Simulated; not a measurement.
Stackings of Sc-slab on MoS2

Shifts are of the upper layer in fractions of its own cell; each row is held in its registry by symmetry or ends near it. The vacuum step is the top level less the bottom one. Sheets (MoS2 trigonal-prismatic (1H); layers strained to one cell).

Levels used, each named beside its values: PBE+D3(BJ) (plane waves to 420 eV, PAW); PBE (plane waves to 420 eV, PAW); r2SCAN (plane waves to 500 eV, PAW). Geometries and values that name no level are of the first. Scalar-relativistic, without spin–orbit coupling; the runs are not spin-polarised. A dipole correction is on.

```
registry and contact                                                                        space group  spacing (Å)  energy over the lowest (meV/Å²)  vacuum step (eV)
------------------------------------------------------------------------------------------  -----------  -----------  -------------------------------  ----------------
antiparallel, shifted by (1/3,2/3), started at 2.9 Å; facing atoms over hollows or bridges         P3m1         2.06                             64.1             -1.00
antiparallel, shifted by (2/3,1/3), started at 2.9 Å; facing atoms over hollows or bridges         P3m1         1.77                              1.2             -0.92
parallel, no shift, started at 2.9 Å; facing atoms over hollows or bridges                         P3m1         1.78                              0.0             -0.95
parallel, shifted by (1/3,2/3), started at 2.9 Å; facing Sc atop S                                 P3m1         2.60                       (withheld)             -0.93
parallel, shifted by (2/3,1/3), started at 2.9 Å; facing atoms over hollows or bridges             P3m1         2.06                             61.3             -0.94
```

Q: Complete the blanks.

A: 
- parallel, shifted by (1/3,2/3), started at 2.9 Å; facing Sc atop S, energy over the lowest (meV/Å²): 78.1
